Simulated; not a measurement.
```cif
data_AlRu
_chemical_formula_sum 'Al1 Ru1'
_space_group_name_H-M_alt 'P 1'
_space_group_IT_number 1
_cell_length_a 2.97549
_cell_length_b 2.97549
_cell_length_c 2.97549
_cell_angle_alpha 90.000
_cell_angle_beta 90.000
_cell_angle_gamma 90.000
loop_
_space_group_symop_operation_xyz
  'x, y, z'
loop_
_atom_site_label
_atom_site_type_symbol
_atom_site_fract_x
_atom_site_fract_y
_atom_site_fract_z
_atom_site_occupancy
Al1 Al 0.00000 0.00000 0.00000 1
Ru1 Ru 0.50000 0.50000 0.50000 1
```

With natural isotopes (mass variances Al 0.000, Ru 0.000407) the relaxation-time lattice conductivity at 300 K is 48 W/(m K), from PBEsol density-functional theory (plane waves, PAW) (third-order constants from a 54-atom supercell out to 4.4 Å, harmonic mesh 6×6×6, k mesh 12×12×12, scattering mesh 17×17×17). These are populations in the relaxation-time approximation with three-phonon and isotope scattering only; the full solution with coherences gives 48 W/(m K) at 300 K. The cell was generated from a structure type, relaxed within its symmetry, and need not be the phase found at ambient conditions. This is the lattice part alone, without phonon-electron scattering, which would lower it where carriers are present.

### Question
What does it become for isotopically pure material, and for ten times the natural mass disorder?

### Answer
Pure: 55 W/(m K) (14 % higher). Tenfold disorder: 27 W/(m K) (44 % lower).

The program is an electronic-structure code.
